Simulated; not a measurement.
The (111)B surface of zinc-blende InP, from a spin-polarised start, P-terminated, 2x2 with 3 OH on 4 top atoms (bottom of the slab: 3 H on 4 bottom sites)

Method: PBE (plane waves to 420 eV, PAW).

Set-up: 41 atoms, 15.3 Å thick at the start with caps and adatoms; mesh 3x3x1; 0.025 eV smearing; dipole correction on; 8 atoms held, the rest relaxed; no symmetry held; spin-polarised from one start with parallel moments (other orders not tried), no spin-orbit, no U. The starting moment vanished. It is one candidate, not shown to be the stable structure of the face.

```json
{
  "gap_of_the_slab_on_its_k_mesh": "0.69 eV",
  "highest_filled_level_below_the_top_vacuum_level": "4.53 eV",
  "energy_released_by_relaxation": "1.46 eV",
  "magnetic_moment_of_the_cell": "0.00 μB",
  "cost": "about 100 core-minutes (a rough figure)"
}
```
